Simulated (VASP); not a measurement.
**AgCl: transverse stress against strain**

AgCl (rock salt, Fm-3m, 21.917 Å³/atom and stress up to 0.22 GPa in the relaxed cell, cube axes along x, y and z) under an equal strain ε along x and y, with z held. PBE in VASP (plane waves, PAW), 480 eV, 10×10×10 Γ-centred mesh, Gaussian smearing 0.05 eV; ions are relaxed, or left where forces stay under 0.02 eV/Å, within the symmetry of each cell. Stress is positive for a compressed cell.

Here s stands for strain and y for stress zz.

```csv
strain (%),stress zz (GPa)
-1.50,1.40
-1.00,0.99
-0.50,0.60
0.00,0.22
0.50,-0.16
1.00,-0.52
1.50,-0.87
3.00,?
```

### Question
Fit y against s with a straight line, and predict the withheld value at s = 3.00.

### Answer
Means: s 0, y 0.237. About the means, the sum of products is -5.2950 and the sum of squares of s is 7.0000; the slope is their ratio. Least squares gives y = 0.237 - 0.7564·s. Residuals (row less fit): 0.028, -0.003, -0.015, -0.017, -0.019, -0.001, 0.028; standard error 0.022 (degrees of freedom: 5). The slope gives the elastic constant 2C12 = 75.6 ± 0.8 GPa (± standard error of the fit, which holds the terms cut off). At the withheld row, y = 0.237 - 0.7564 × 3.0 = -2.032 GPa. The calculation gives -1.86 GPa, 0.172 GPa above the prediction (5.3 % of the range of y in the table). The row lies outside the fitted rows, so this is an extrapolation. From the scatter of the fitted rows alone, a prediction at this place has a standard error of 0.035 GPa, so the miss is 4.9 times that.

A polynomial of degree 2 through the 12 other runs of the series gives -1.85 there, so most of the miss is curvature that the fit leaves out. Rows are the converged runs of the series near zero and its far end, less any whose ions stayed unrelaxed beside relaxed ones; series whose fitted rows scatter by over a few per cent of the range, as at a crossing or softening among them, aren't shown in this form. Most that stay on the fit to the last digits aren't either.
